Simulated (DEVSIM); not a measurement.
System: Co/Ta2O5/n-Si capacitor, at 400 K.

Layer 1 from the left is Ta2O5, thickness (nm) 8.70. Layer 2 from the left is Si, thickness (nm) 8900, Nd (cm⁻³) 4.2e15.

Metal gate on the left, work function 5 eV. Fixed charge at the semiconductor interface 4.9e10 cm⁻² (in units of +e); interface traps 3e11 cm⁻² eV⁻¹, uniform in energy, neutral level at 0.5 of the gap above the valence band.

The device is made up for the run: typed textbook-type constants, with dimensions and the other settings drawn at random. Values at 300 K; Nc and Nv go as T^1.5, mobilities as T to minus their exponent, the gap by Varshni's rule with the affinity fixed.

Ta2O5: gap (eV) 4.4, affinity (eV) 3.3, permittivity 24. Si: gap (eV) 1.124, affinity (eV) 4.05, permittivity 11.7, Nc (cm⁻³) 2.86e19, Nv (cm⁻³) 3.1e19, Varshni α (eV/K) 0.000473, Varshni β (K) 636.

Model (solved in DEVSIM): 1D Poisson equation in equilibrium, Boltzmann statistics, complete ionisation; no quantum confinement or tunnelling. Metal contacts follow the ideal Schottky-Mott rule: no Fermi-level pinning, no interface dipoles.

Problem. What does the simulation give for the flat-band voltage, the threshold voltage (band bending 2φF), the minimum of the low-frequency capacitance?

Solution. flat-band voltage 0.63 V; threshold voltage (band bending 2φF) 0.16 V; minimum of the low-frequency capacitance 0.0810 μF/cm².
